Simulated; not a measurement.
A geometry from early in the relaxation of a constructed model of the (100) surface of fcc Rh, a layer of Ru in place of the second plane (bottom of the slab: a bare face, its two planes held).

```
CELL_PARAMETERS angstrom
      2.70822     0.00000     0.00000
      0.00000     2.70822     0.00000
      0.00000     0.00000    26.00000
ATOMIC_POSITIONS crystal
  Rh 0.50000 0.50000 0.31494
  Rh 0.00000 0.00000 0.38860
  Rh 0.50000 0.50000 0.46237
  Rh 0.00000 0.00000 0.53951
  Ru 0.50000 0.50000 0.61130
  Rh 0.00000 0.00000 0.67757
```

Set-up: 6 atoms, 9.6 Å thick at the start (thin: gaps and levels are the slab's own); mesh 14x14x1; 0.1 eV smearing; dipole correction on; one frame; held to the start's symmetry, so lower structures may exist; no spin, no spin-orbit, no U.

Q: Which of the free atoms feel forces over three tenths of the largest in PBE, and what are they? Held atoms (counted from 1): 1, 2.

A: 

| atom | Fx (eV/Å) | Fy | Fz |
|---|---|---|---|
| Rh6 | 0.00 | 0.00 | 0.78 |
| Ru5 | 0.00 | 0.00 | -0.52 |
| Rh4 | 0.00 | 0.00 | -0.50 |
